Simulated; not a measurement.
A self-consistent single point of a (001) slab of Cd (cut from a parent of space group no. 194; 4 atoms in the cell) with the unnamed code.

Level of theory: PBE-D4, PAW files (plane waves; the unnamed code).

```
Cd
1.0
    2.95847     0.00000     0.00000
   -1.47924     2.56211     0.00000
    0.00000     0.00000    18.82890
Cd
4
Direct
  0.35175   0.68763   0.26199
  0.64811   0.29685   0.42638
  0.33847   0.66915   0.57599
  0.66167   0.34637   0.73563
```

Reference input (self-consistent single point, DFT, PBE, plane waves, PAW files): kpoints.mp_grid.grid = 13 13 1; hamiltonian.xc = pbe; hamiltonian.pseudopotentials = {kind: paw} (the program's default PAW files); scf.occupations.method = cold; scf.occupations.width = 0.2 eV. This run's input differs from it in these lines:

```diff
@@ -15,2 +15,3 @@
   xc: pbe
+  dispersion: d4
   pseudopotentials:
```

Output (repeated stretches shortened):

```
SCF iter   1: F=—  HF=-33019.401795 eV  |F-HF|=—  |Δ(HF+E_count)|=         —  Δρ=2.23e-2  dr2=8.92e-1  ethr=1.10e-3  ⟨swp⟩=1.0  Hψ=19986  notcnv=0
all-band conjugate gradients solve this SCF's bands
preconditioner: auto → LDOS
SCF iter   2: F=—  HF=-33019.471490 eV  |F-HF|=—  |Δ(HF+E_count)|=   6.97e-2  S|Δr|=    0.00e0  Δρ=2.59e-2  dr2=7.16e-1  ethr=1.10e-3  ⟨swp⟩=2.1  Hψ=7851  notcnv=0  defer=1
   [... lines left out ...]
SCF iter   6: F=—  HF=-33019.196781 eV  |F-HF|=—  |Δ(HF+E_count)|=   7.68e-5  S|Δr|=    0.00e0  Δρ=5.90e-5  dr2=4.45e-6  ethr=3.27e-7  ⟨swp⟩=2.0  Hψ=5934  notcnv=0  defer=188
SCF iter   7: F=—  HF=-33019.196758 eV  |F-HF|=—  |Δ(HF+E_count)|=   2.23e-5  S|Δr|=    0.00e0  Δρ=1.72e-5  dr2=6.52e-7  ethr=5.56e-9  ⟨swp⟩=2.4  Hψ=7243  notcnv=0  defer=188
SCF iter   8: F=-33019.196758 eV  HF=-33019.196758 eV  |F-HF|=6.18e-8  |Δ(HF+E_count)|=   1.06e-7  S|Δr|=    0.00e0  Δρ=7.09e-6  dr2=7.35e-8  ethr=1.25e-10  ⟨swp⟩=11.2  Hψ=18462  notcnv=0
SCF 1 converged in 8 iterations: F = -33019.196758 eV  dr2 = 7.35e-8
Stability not checked (fill_not_monotonic)
Free energy (F): -33019.196758 eV
Internal energy: -33019.190113 eV  (E = F + TS)
E sigma→0 (E₀):  -33019.194543 eV
Entropy (-TS):   -0.006645 eV (-1.661 meV/atom)
Fermi energy:    7.504111 eV
--- Forces (eV/Å), atoms counted from 1 ---
  atom   1  Cd    -0.00201737    -0.01435717     0.19593312
  atom   2  Cd     0.00223577     0.03317951    -0.04206833
  atom   3  Cd    -0.00609364    -0.01293239     0.00956711
  atom   4  Cd     0.00587462    -0.00588894    -0.16343484
--- Stress (GPa, compression-positive) ---
       -0.239071       0.005757       0.026145
        0.005757      -0.277212      -0.029507
        0.026145      -0.029507      -1.769017
  P = ⅓ Tr σ = -0.7618 GPa (-7.618 kbar)
  The stress holds the Pulay correction. Without it, at fixed plane waves, as pw.x and ABINIT print it: P = -0.7858 GPa
```

The run converged in 8 iterations. Against the reference run the largest force goes from 0.094 to 0.196 eV/Å.

The starting cell comes from a database of computed structures (which also holds hypothetical and non-ambient phases and stackings), without a prior relaxation at this level. The slab is cut from that crystal, and its faces are unrelaxed. Its atoms were displaced at random.

Cost on one core of a shared machine: roughly 50 s.

Keys are those of the unnamed code.
